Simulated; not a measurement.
**Au: response to strain**

Start from Au in the fcc (Cu type) structure (space group Fm-3m, No. 225; a = 4.158 Å; relaxed with 0.1 eV smearing). Axes: x, y, z lie along the cube axes.

Strains are applied to the cell and any free atomic positions relax; under biaxial strain the out-of-plane vector relaxes too.

Level of theory: PBE (plane waves to 420 eV, PAW, no spin-orbit coupling).

Notes on the quantities. pressure: mean of the normal stresses, compression positive.

| change | pressure | volume per atom |
|---|---|---|
| base | 0.0 GPa | 17.97 Å³ |
| biaxial strain −3.00 %, plane normal [001], relaxed out of plane | 1.9 GPa | 17.78 Å³ |
| biaxial strain −2.50 %, plane normal [001], relaxed out of plane | 1.4 GPa | 17.82 Å³ |
| biaxial strain −2.00 %, plane normal [001], relaxed out of plane | 1.0 GPa | 17.86 Å³ |
| biaxial strain −1.50 %, plane normal [001], relaxed out of plane | 0.7 GPa | 17.89 Å³ |
| biaxial strain −0.50 %, plane normal [001], relaxed out of plane | 0.2 GPa | 17.95 Å³ |
| biaxial strain +0.50 %, plane normal [001], relaxed out of plane | -0.1 GPa | 17.99 Å³ |
| biaxial strain +1.00 %, plane normal [001], relaxed out of plane | -0.3 GPa | 18.01 Å³ |
| biaxial strain +2.00 %, plane normal [001], relaxed out of plane | -0.5 GPa | 18.04 Å³ |
| biaxial strain +3.00 %, plane normal [001], relaxed out of plane | -0.6 GPa | 18.07 Å³ |

Whether these cells are dynamically stable was not tested.

The program is a code for electronic structure.
